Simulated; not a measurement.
Starting geometry of a relaxation of a model of amorphous Si30N41Gd, as a machine-learned potential (CHGNet) left it. It is a model cell: composition and starting density were chosen by hand, and all elements were melted together.

```
CELL_PARAMETERS angstrom
      9.35462     0.00000     0.00000
      0.00000     9.35462     0.00000
      0.00000     0.00000     9.35462
ATOMIC_POSITIONS crystal
  Si 0.63393 0.44548 0.14715
  Si 0.25008 0.62529 0.97746
  Si 0.93545 0.95410 0.02990
  Si 0.12228 0.61029 0.44805
  Si 0.91530 0.63691 0.01745
  Si 0.57618 0.64550 0.38959
  Si 0.07932 0.46246 0.75632
  Si 0.33857 0.64158 0.64361
  Si 0.60700 0.94929 0.40772
  Si 0.60184 0.10606 0.14852
  Si 0.10194 0.06673 0.80429
  Si 0.19585 0.32663 0.99947
  Si 0.84104 0.51295 0.34539
  Si 0.58145 0.42505 0.56634
  Si 0.91066 0.06169 0.52053
  Si 0.76892 0.12579 0.88821
  Si 0.47690 0.45090 0.87452
  Si 0.42483 0.12794 0.89429
  Si 0.33804 0.77616 0.26669
  Si 0.26730 0.95553 0.09978
  Si 0.86787 0.31779 0.55478
  Si 0.86796 0.31883 0.09125
  Si 0.39528 0.18520 0.41272
  Si 0.60752 0.13782 0.63928
  Si 0.78045 0.46380 0.81442
  Si 0.16902 0.91775 0.47611
  Si 0.88607 0.80623 0.32798
  Si 0.08737 0.30864 0.32067
  Si 0.33881 0.47039 0.25706
  Si 0.36874 0.96907 0.62899
  N  0.02012 0.48152 0.36554
  N  0.73888 0.40729 0.45832
  N  0.28882 0.06681 0.49679
  N  0.23433 0.92306 0.28045
  N  0.55992 0.53187 0.01161
  N  0.36988 0.60518 0.82809
  N  0.49905 0.59199 0.55117
  N  0.53743 0.09565 0.32019
  N  0.27518 0.62115 0.34257
  N  0.59508 0.12057 0.82112
  N  0.76243 0.67393 0.37093
  N  0.32380 0.77082 0.07207
  N  0.68981 0.27208 0.15566
  N  0.55373 0.96823 0.58549
  N  0.03887 0.77582 0.42887
  N  0.61243 0.42807 0.74845
  N  0.43837 0.04117 0.05779
  N  0.80197 0.95633 0.40060
  N  0.78807 0.16215 0.61871
  N  0.78996 0.63618 0.88837
  N  0.91258 0.44552 0.68163
  N  0.49569 0.26341 0.55166
  N  0.52308 0.49728 0.28425
  N  0.11876 0.29159 0.83402
  N  0.51667 0.80417 0.32218
  N  0.83103 0.50006 0.14961
  N  0.11986 0.00156 0.00174
  N  0.04739 0.27958 0.13574
  N  0.92361 0.79185 0.13066
  N  0.07417 0.59204 0.91583
  N  0.73982 0.01363 0.05266
  N  0.05377 0.99575 0.61806
  N  0.98179 0.21967 0.44271
  N  0.27903 0.30847 0.32927
  N  0.17951 0.54521 0.61669
  N  0.81967 0.30609 0.91616
  N  0.91539 0.01896 0.85399
  N  0.25837 0.47883 0.09116
  N  0.29235 0.81010 0.58817
  N  0.30226 0.03880 0.78815
  N  0.37943 0.30096 0.92854
  Gd 0.58156 0.76791 0.95964
```

Calculation: PBE, scalar-relativistic without spin-orbit coupling (plane waves to 420 eV, PAW). Sampling: the zone centre alone; Fermi-Dirac width 0.01 eV; collinear spin, started from moments on atoms; no Hubbard U, moments started parallel, and no other order was tried (at the end a net moment of 7.0 μB). The cell is held.

Neighbours within Si-Si 2.60 Å, Si-N 2.24 Å, Si-Gd 3.38 Å, N-N 1.70 Å, N-Gd 2.94 Å, Gd-Gd 4.31 Å count as bonded. Two cations that share two anions don't count as bonded, nor two that share one unless they lie closer than Si-Si 2.38 Å, Si-Gd 3.28 Å, Gd-Gd 4.19 Å.

**Question.** What does the relaxation do?

**Answer.** The energy falls by 6 meV/atom in 8 steps, and the largest force component goes from 0.82 to 0.020 eV/Å. The run converged. Stress components of up to 5.6 GPa stay. Mean coordination at one set of cut-offs (metal atoms count anions alone where O, N, F or Cl are present): Si 4.07 to 4.07, N 3.10 to 3.07, Gd 5.00 to 4.00.

**Question.** Which 6 atoms move most, and how (Å, apart from the cell's own change and a common shift)?

**Answer.** 
```json
[
 {"atom": "Gd72", "dx": "-0.04", "dy": "-0.10", "dz": "-0.21"},
 {"atom": "N61", "dx": "0.14", "dy": "0.17", "dz": "0.07"},
 {"atom": "N34", "dx": "-0.07", "dy": "-0.04", "dz": "-0.04"},
 {"atom": "N71", "dx": "0.01", "dy": "-0.05", "dz": "0.06"},
 {"atom": "N63", "dx": "-0.05", "dy": "-0.03", "dz": "-0.05"},
 {"atom": "Si3", "dx": "0.02", "dy": "0.07", "dz": "-0.01"}
]
```
